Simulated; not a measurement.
**Rh: response to strain**

Consider Rh in the fcc (Cu type) structure (space group Fm-3m, No. 225; a = 3.832 Å; relaxed with 0.1 eV smearing). Axes: x, y, z lie along the cube axes.

Strains are applied to the cell and any free atomic positions relax; under stress the whole cell relaxes.

Method: DFT with PBE, PAW potentials and a 420 eV plane-wave cutoff, no spin-orbit coupling, earlier PAW set.

Candidates:
(a) isotropic strain −2.08 %
(b) strain tensor (xx, yy, zz, yz, xz, xy) = (−0.03, +0.05, +1.14, +0.60, +0.99, −0.19) %
(c) uniaxial strain ε_zz = +2.20 %
(d) uniaxial stress, 0.5 GPa compression along z
(e) strain tensor (xx, yy, zz, yz, xz, xy) = (−0.63, −1.70, +0.54, +0.52, +2.07, −0.55) %

Notes on the quantities. energy relative to the base: free energy F.

Order them by energy relative to the base, lowest first.

(d) uniaxial stress, 0.5 GPa compression along z (0.0 meV/atom), (b) strain tensor (xx, yy, zz, yz, xz, xy) = (−0.03, +0.05, +1.14, +0.60, +0.99, −0.19) % (+6.4 meV/atom), (c) uniaxial strain ε_zz = +2.20 % (+8.2 meV/atom), (e) strain tensor (xx, yy, zz, yz, xz, xy) = (−0.63, −1.70, +0.54, +0.52, +2.07, −0.55) % (+22 meV/atom), (a) isotropic strain −2.08 % (+48 meV/atom)

Beyond what the load breaks, stability against distortions was not tested. The final runs are not spin-polarised. Rh lies near a magnetic instability that expansion can trigger; it was not tested.
